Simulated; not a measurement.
Consider KNbO$_{3}$ in the cubic perovskite structure (space group Pm-3m, No. 221; a = 3.9865 Å). Axes: x, y, z lie along the cube axes.

Modification: the cell is compressed by 0.75 % along z with no lateral relaxation; the atoms relax in the strained cell.

Levels (PAW): PBEsol (420 eV, without spin-orbit coupling); r2SCAN (500 eV, no SOC); HSE06 (420 eV, spin-orbit coupling left out).

One geometry, relaxed with PBEsol, under each level:

```tsv
level	band gap	lowest conduction level above the VBM at special points	pressure
PBEsol	1.53 eV	Γ 1.53 eV; X 1.66 eV; Z 1.66 eV; M 4.28 eV	1.47 GPa
r2SCAN	…	…	…
HSE06	2.85 eV	Γ 2.85 eV; X 2.98 eV; Z 2.99 eV	–
```

Q: Give the withheld r2SCAN results.

A: 
- r2SCAN, band gap: 1.97 eV
- r2SCAN, lowest conduction level above the VBM at special points: Γ 1.97 eV; X 2.09 eV; Z 2.09 eV; M 4.66 eV
- r2SCAN, pressure: 3.02 GPa

Single points use the geometry relaxed with PBEsol. Their cutoffs differ, which shifts pressures a little. HSE06 gaps are upper bounds (no full band path). Whether these cells are dynamically stable was not tested. Many cubic perovskites are stable only at high temperature; tilts and polar distortions were not tested. This is not the structure that KNbO3 has at room temperature and ambient pressure. Labels are those of the standard path for the cell's own space group.
